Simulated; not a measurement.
CaF2 (Pnma, No. 62, 12 atoms in the cell; start mp-10464; a measured phase of this formula has another space group), treated with HSE06 (PAW).

Numerical settings: plane-wave cutoff 460 eV, 4×6×4 k mesh (along the axes of the cell as run), Fermi–Dirac smearing 0.01 eV, scalar-relativistic PAW data made under PBE.

Cell (relaxed with PBEsol):

```xyz
12
Lattice="5.9036 0.0000 0.0000 0.0000 3.5640 0.0000 0.0000 0.0000 6.9519" Properties=species:S:1:pos:R:3 pbc="T T T"
Ca     1.4788     0.8910     6.1981
Ca     4.4248     2.6730     0.7538
Ca     1.4730     2.6730     2.7221
Ca     4.4306     0.8910     4.2298
F      2.8431     0.8910     1.1317
F      3.0605     2.6730     5.8202
F      0.1087     2.6730     4.6077
F      5.7949     0.8910     2.3442
F      3.7905     2.6730     2.9501
F      2.1131     0.8910     4.0018
F      5.0649     0.8910     6.4260
F      0.8387     2.6730     0.5259
```

Question: Predict the band gap.

Answer: 
- band gap: 10.09 eV (on the SCF k mesh) (direct)

Note: cell and atoms aren't relaxed at this level (largest force component 0.03 eV/Å, pressure 2.6 GPa).

Static lattice: no zero-point or thermal effects.

A start named mp-… is a Materials Project structure, which need not be a measured phase.
